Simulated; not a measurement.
# S on the 1x1 (111) surface of fcc Ag, one in a 2x1 cell, started at the site 'hollow Ag-Ag-Ag over Ag at depth 2.4 Å'

Method: PBE (plane waves to 420 eV, PAW).

Model: 9-atom slab, 7.1 Å thick at the start under the adsorbate (thin: gaps and levels are the slab's own), 6x12x1 mesh, Fermi-Dirac 0.1 eV, dipole correction, 4 atoms held, the rest relaxed; symmetry of the start imposed; spin-polarised, no spin-orbit, no U, no dispersion correction. The starting moment vanished. At the end it is bonded to 3 Ag. In PBE this state lies 0.03 eV over the lowest of the starts that converged ('bridge Ag-Ag (span 2.9 Å)').

```
Property                                                                                                                   Value
--------------------------------------------------------------------------------------  ----------------------------------------
adsorption energy against ⅛ S8(g)                                                                                       0.004 eV
work function of the top face                                                                                            5.90 eV
change of the work function                                                                                              1.46 eV
change of the step from the bottom to the top vacuum level, against the clean slab                                       1.46 eV
energy released by relaxation                                                                                           0.038 eV
height of the binding atom over the mean of the host atoms within 0.3 Å of the top one                                   1.844 Å
magnetic moment of the cell                                                                                              0.00 μB
nearest host atoms of the binding atom                                                  Ag at 2.46 Å, Ag at 2.55 Å, Ag at 2.55 Å
largest move of a host atom                                                                                               0.09 Å
cost                                                                                               around 8 core-minutes (rough)
```

A negative adsorption energy means that the adsorbate is more stable on the surface than in its reference.
